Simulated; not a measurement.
## One N on a Mo slab with (110) faces (20 atoms a cell, 5 planes), at the in-plane lattice given, started with N 2.1 Å from Mo-Mo-Mo

Calculation: PBE (plane waves to 420 eV, PAW).

Set-up: 21 atoms; mesh 6x7x1; 0.1 eV smearing; dipole correction on; 8 atoms held, the rest relaxed; no symmetry held; no spin, no spin-orbit, no U, no dispersion correction.

End structure:

```xyz
21
Lattice="6.3000 0.0000 0.0000 3.1500 4.4548 0.0000 0.0000 0.0000 27.5000" Properties=species:S:1:pos:R:3 pbc="T T T"
Mo     0.0000     0.0000     8.0000
Mo     3.1500     0.0000     8.0000
Mo     1.5750     2.2274     8.0000
Mo     4.7250     2.2274     8.0000
Mo     6.3000     2.2274    10.2274
Mo     3.1500     2.2274    10.2274
Mo     4.7250     0.0000    10.2274
Mo     1.5750     0.0000    10.2274
Mo    -0.0002     0.0174    12.4595
Mo     3.1501    -0.0139    12.4612
Mo     1.5826     2.2304    12.4786
Mo     4.7168     2.2309    12.4777
Mo     6.2986     2.2282    14.7134
Mo     3.1491     2.2099    14.6643
Mo     4.7215     0.0010    14.7508
Mo     1.5784    -0.0002    14.7518
Mo    -0.0013    -0.1132    16.8321
Mo     3.1487     0.0648    16.9270
Mo     1.5691     2.2370    16.9620
Mo     4.7297     2.2359    16.9624
N      6.2995     2.6860    18.0300
```

| Item | Result |
|---|---|
| adsorption energy against ½ N2(g) | -1.74 eV |
| work function of the top face | 4.94 eV |
| change of the work function | 0.39 eV |
| change of the step from the bottom to the top vacuum level, from the same slab when clean | 0.39 eV |
| energy released by relaxation | 0.66 eV |
| height of the binding atom over the top host atoms | 1.109 Å |
| nearest host atoms of the binding atom | Mo at 1.95 Å, Mo at 1.95 Å, Mo at 2.14 Å |
| host atoms bonded to the adsorbate at the end | 3 Mo |
| largest move of a host atom from its place in the clean slab | 0.14 Å |
| cost | very roughly 50 core-minutes |

A negative energy means that adsorption releases energy.
